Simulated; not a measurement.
# Note on Mg wires along [11-20]

Levels: PBE (plane waves to 420 eV, PAW). Each body is periodic along its axis alone, with about 11 Å of vacuum beside it. Idealised models, cut from the bulk lattice. Each keeps the symmetry and period of its start, and lower forms weren't sought.

| atoms a period | period (Å) | width (Å) | energy over the bulk (meV/atom) | ideal conductance (e²/h) |
|---|---|---|---|---|
| 7 | 3.01 | 6.0 | 524 | 16 |
| 9 | 3.14 | 7.3 | 434 | 14 |
| 19 | 3.08 | 11.6 | 298 | 28 |

The energy over the bulk goes from 524 to 298 meV/atom as the share of surface atoms falls. Spread over a cylinder 2.5 Å wider than the nuclei (energy × atoms / period / circumference), it is a surface energy of 0.7 J/m² for the thinnest wire and 0.7 J/m² for the thickest; edges and the choice of radius enter both.

Modes grow with the section: 16 at 7 atoms a period and 28 at 19, or 6.9 and 4.5 for each atom per Å of length.
